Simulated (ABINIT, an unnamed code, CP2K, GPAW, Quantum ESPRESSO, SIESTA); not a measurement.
**Code comparison for Ir (Fm-3m, 1 atom in the cell)**

Self-consistent single point.

```xyz
1
Lattice="0.0000 1.9705 1.9705 1.9705 0.0000 1.9705 1.9705 1.9705 0.0000" Properties=species:S:1:pos:R:3 pbc="T T T"
Ir     0.0000     0.0000     0.0000
```

All programs got the same cell, k-point mesh and kind of occupations (in the unnamed code's words: kpoints.mp_grid.grid = 12 12 12; scf.occupations.method = fermi_dirac; scf.occupations.width = 0.05 eV); potentials, basis and cutoffs are each program's usual ones.

```tsv
code	model	pressure (GPa)	k-points	cutoff
Quantum ESPRESSO	PBE, SSSP 1.1.2 precision (PBE) pseudopotentials	-17.03	72	50 Ry
CP2K	PBE, GPW, DZVP-MOLOPT-SR-GTH basis, GTH-PBE potentials (GTH_POTENTIALS)	-18.50	868	grid 500 Ry
ABINIT	PBE, PAW (JTH v2.0 PBE PAW)	-17.18	72	20 Ha
unnamed code	PBE, default PAW files	-16.79	72	default
GPAW	PBE, GPAW PAW datasets PBE (gpaw-data 1.0.1)	-17.77	72	550 eV
SIESTA	GGA PBE, numerical atomic orbitals DZP, PseudoDojo PBE standard norm-conserving potentials (rewritten from UPF to PSML)	-15.69	948	grid 350 Ry
```

The spread over the programs that give each value: pressure within 2.81 GPa.

The starting cell comes from a database of computed structures (which also holds hypothetical and non-ambient phases and stackings), without a prior relaxation at this level. Its lattice was rescaled by a random factor within 2.5 % of one. On the unnamed code's run: Spin-orbit coupling is off. Spin polarisation is off. In the base run, with a pressure of about -17 GPa the cell is away from its equilibrium volume at this level.

Why do the programs differ, and what cannot be compared?

Differences of this kind can come from the potentials, where these differ, and from what each basis and cutoff leave unconverged. The valence holds different numbers of electrons (Quantum ESPRESSO 15, CP2K 17, ABINIT 15, the unnamed code 17, GPAW 15, SIESTA 17). The zero of total energies and Fermi levels follows the potentials and each program's conventions, so they are not compared here. CP2K and SIESTA use small atom-centred bases, whose incompleteness enters pressures, forces and empty levels differently from a plane-wave cutoff. The unnamed code's pressure is given at a fixed set of plane waves, as the other plane-wave codes print theirs; with its correction for the finite basis it is -16.72 GPa. The programs reduce the same mesh by symmetry to different extents, which changes the work and not the result. In the pressure, CP2K (by 1.39) and SIESTA (by 1.42) lie more than 1 GPa from the median of the plane-wave programs.

Left out of this page: Elk and FLEUR (not drawn, or without a comparable value).

Keys are those of the unnamed code.
